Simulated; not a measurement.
N on the Si site in silicon: one set of geometries, relaxed with PBE, evaluated (PAW, plane waves to 420 eV, 500 eV under r2SCAN) with PBE, r2SCAN.

Set-up: 216-site cell; 2×2×2 shifted k-points; start: the Si site, where neutral N stayed on-centre with its spin spread out; charged states image-corrected; finite-size errors of tenths of an eV.

```json
[
 {"quantity": "host gap (eV)", "PBE": "0.61", "r2SCAN": "0.79"},
 {"quantity": "ε(+1/0) above the VBM (eV)", "PBE": "0.29", "r2SCAN": "0.41"},
 {"quantity": "neutral formation energy against N2 molecule in a box, silicon (eV)", "PBE": "1.64", "r2SCAN": "1.92"},
 {"quantity": "largest moment on one atom at charge 0 (μB)", "PBE": "0.05", "r2SCAN": "0.05"}
]
```

PBE narrows the gap by 0.18 eV against r2SCAN, the highest level run, and puts the level shown 0.12 eV lower above the valence-band maximum (from the rounded values). Both the level and the neutral formation energy belong to on-centre N. The known ground state of the neutral defect is off-centre, with a localised spin, and wasn't reached here.

The program is a code for electronic structure.
